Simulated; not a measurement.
A run: Ag2O with a change (biaxial strain −3.00 %, plane normal [001], relaxed out of plane); PBE (plane waves to 420 eV, PAW, spin-orbit coupling left out).

Input:

Input:
```yaml
crystal:
  lattice:
    - [4.6680145302, 0, 0]
    - [0, 4.6680145302, 0]
    - [0, 0, 4.8845719053]
  atoms:
    - { symbol: Ag, position: [0.75, 0.25, 0.75] }
    - { symbol: Ag, position: [0.25, 0.75, 0.75] }
    - { symbol: Ag, position: [0.75, 0.75, 0.25] }
    - { symbol: Ag, position: [0.25, 0.25, 0.25] }
    - { symbol: O, position: [0, 0, 0] }
    - { symbol: O, position: [0.5, 0.5, 0.5] }
basis: { ecutwfc: 420, ecutrho_ratio: 4, xc_grid: 2, fft_grid_basis: typed }
kpoints: { mp_grid: { grid: [7, 7, 7] } }
hamiltonian:
  xc: pbe
  dispersion: none
  pseudopotentials: { kind: paw }
scf: { occupations: { method: fermi_dirac, width: 0.05 } }
relax: { f_tol: 0.005, max_steps: 50, cell: { stress_tol: 0.01, fix: [a, b, gamma] } }
output: { forces: true, stress: true }
checkpoint: { write: state.ck, write_every: 1000 }
```

Output (explanatory and most iteration lines left out):

```
Relaxation: its limit of steps is 50 (relax.max_steps)
Pseudopotential: Ag, paw, valence charge 19
Pseudopotential: O, paw, valence charge 6
Crystal: 6 atoms, lattice volume = 106.437 Å³
Basis set: ecut = 420 eV, 2073 PW (Γ), exchange–correlation on 64×64×72 points (8 copies of the dense FFT grid, shifted against one another)
Bands: 53, of which v1, the nominal top of the filled ones, is band 44 counted from 1 (43 counted from 0)
Symmetry: 16 space group operations
Space group: P42/nnm (ITA 134), of the structure as read, at distance tolerance 4.7e-5 Å
k-points: 40 of 343
Functional: x = pbe(κ = 0.804, μ = 0.2195149727645171), c = pbe(β = 0.06672455060314922)
SCF iter   1: F=—  HF=-31492.632613 eV  |F-HF|=—  |Δ(HF+E_count)|=         —  Δρ=3.37e-3  dr2=1.54e-2  ethr=1.77e-3  ⟨swp⟩=5.7  Hψ=6667  notcnv=0  defer=18
SCF iter   2: F=—  HF=-31492.633139 eV  |F-HF|=—  |Δ(HF+E_count)|=   5.25e-4  Δρ=1.30e-3  dr2=1.56e-3  ethr=1.75e-5  ⟨swp⟩=2.4  Hψ=3612  notcnv=0  defer=67
SCF 1 converged in 7 iterations: F = -31492.632847 eV  dr2 = 1.79e-8
relax step   1: F+E_penalty+E_count = -31492.63284690 eV  Δ(F+E_penalty+E_count) = +0.000e0 eV  max|allowed force component| = 3.432e-28 eV/Å  Δτ_max = 0.0000 Å  P = +3.565 GPa  Ω = 106.437 Å³  fix = [a, b, gamma]  reactions: a +3.578, b +3.578 GPa  (7 SCF iters, dr2 threshold 1.00e-7 eV, accepted)
[... steps on the carried basis left out ...]
relax step   7: F+E_penalty+E_count = -31492.67851056 eV  Δ(F+E_penalty+E_count) = +3.069e-5 eV  max|allowed force component| = 1.041e-17 eV/Å  Δτ_max = 0.0000 Å  P = +0.268 GPa  Ω = 110.708 Å³  energy of the carried Pulay correction = -4.688e-4 eV  fix = [a, b, gamma]  reactions: a +0.402, b +0.402 GPa  (5 SCF iters, dr2 threshold 5.04e-10 eV, accepted)
Crystal: 6 atoms, lattice volume = 110.708 Å³
SCF iter   1: F=—  HF=-31492.679078 eV  |F-HF|=—  |Δ(HF+E_count)|=         —  Δρ=2.89e-5  dr2=6.08e-8  ethr=9.37e-8  ⟨swp⟩=3.0  Hψ=12282  notcnv=0
SCF iter   2: F=—  HF=-31492.678985 eV  |F-HF|=—  |Δ(HF+E_count)|=   9.30e-5  Δρ=1.48e-5  dr2=2.12e-8  ethr=6.90e-11  ⟨swp⟩=2.0  Hψ=3883  notcnv=0
SCF 8 converged in 6 iterations: F = -31492.678988 eV  dr2 = 1.09e-12
SCF converged after 6 iterations
Free energy (F): -31492.678988 eV
Internal energy: -31492.676334 eV  (E = F + TS)
E sigma→0 (E₀):  -31492.677661 eV
Entropy (-TS):   -0.002654 eV (-0.442 meV/atom)
Fermi energy:    10.102745 eV
--- Forces (eV/Å), atoms counted from 1 ---
  atom   1  Ag    -0.00000000    -0.00000000    -0.00000000
  atom   2  Ag    -0.00000000    -0.00000000     0.00000000
  atom   3  Ag    -0.00000000    -0.00000000    -0.00000000
  atom   4  Ag    -0.00000000    -0.00000000    -0.00000000
  atom   5  O      0.00000000     0.00000000     0.00000000
  atom   6  O     -0.00000000     0.00000000    -0.00000000
--- Stress (GPa, compression-positive) ---
        0.401711       0.000000       0.000000
        0.000000       0.401711       0.000000
        0.000000       0.000000       0.006558
  P = ⅓ Tr σ = 0.2700 GPa (2.700 kbar)
--- Relaxed structure (6 steps of the walk, 6 accepted, 2 SCFs on fresh bases) ---
  cell:  # Å, volume = 110.7082 Å³
    - [4.6680145302, 0.0, 0.0]
    - [0.0, 4.6680145302, 0.0]
    - [0.0, 0.0, 5.080605160121145]
  atoms:
    - { symbol: Ag, position: [0.7499999999999999, 0.25, 0.7500000000000001] }
    - { symbol: Ag, position: [0.25, 0.7499999999999999, 0.7500000000000001] }
    - { symbol: Ag, position: [0.7499999999999999, 0.7499999999999999, 0.25000000000000006] }
    - { symbol: Ag, position: [0.25, 0.25, 0.25000000000000006] }
    - { symbol: O, position: [-1.6503204366021211e-34, -4.8468425513395034e-46, 2.6285892011704656e-35] }
    - { symbol: O, position: [0.5, 0.5, 0.5000000000000001] }
```

A case with no gap was solved on a k-mesh chosen for an insulator, which is coarse for it. No phonon test of stability was made. No Hubbard U is applied, and correlation can decide whether such a compound is a metal. The final runs are not spin-polarised. The cell was made from Ag2O (space group Pn-3m, No. 224) by this change: biaxial strain −3.00 %, plane normal [001], relaxed out of plane.
